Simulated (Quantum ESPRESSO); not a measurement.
Quantum ESPRESSO is run on ZnGa2O4 (Fd-3m, 14 atoms in the cell), and the run fails. The aim is a self-consistent single point with DFT, PBE, plane waves, PseudoDojo standard norm-conserving (PBE) pseudopotentials.

Cell that was meant: a = 5.8990 Å, b = 5.8990 Å, c = 5.8990 Å, α = 60.00°, β = 60.00°, γ = 60.00°.

Part of the input:

```fortran
    ibrav = 0
    nat = 14
    ntyp = 3
    ecutwf = 85
    occupations = 'fixed'
    nbnd = 74
/
```

Output, abridged:

```
     This program is part of the open-source Quantum ESPRESSO suite
     for quantum simulation of materials; please cite

 %%%%%%%%%%%%%%%%%%%%%%%%%%%%%%%%%%%%%%%%%%%%%%%%%%%%%%%%%%%%%%%%%%%%%%%%%%%%%%
     Error in routine  read_namelists (1):
      bad line in namelist &system: "    ecutwf = 85" (error could be in the previous line)
 %%%%%%%%%%%%%%%%%%%%%%%%%%%%%%%%%%%%%%%%%%%%%%%%%%%%%%%%%%%%%%%%%%%%%%%%%%%%%%

     stopping ...
```

Problem. Read the log: what does the program object to, and what is the fix?

Solution. The fault is a keyword that the program does not know. The program does not know a key of this name. To fix it, use the program's own name for the key. The program stopped before any SCF iteration.

An input that runs soundly differs in these lines (not the only fix; some lines may just follow from the change or write a value another way):
```diff
-    ecutwf = 85
+    ecutwfc = 85
```

With that input, the run converged in 12 iterations: free energy E − TS -23307.5937 eV; top of the valence band (on the code's own zero) 9.62 eV; gap on the k-point mesh 2.66 eV; pressure 6.75 GPa; largest force (vector length) 0.157 eV/Å (DFT, PBE, plane waves, PseudoDojo standard norm-conserving (PBE) pseudopotentials).

On the sound input: the starting cell comes from a database of computed structures (which also holds hypothetical and non-ambient phases and stackings), without a prior relaxation at this level. With a pressure of about 7 GPa the cell is away from its equilibrium volume at this level.
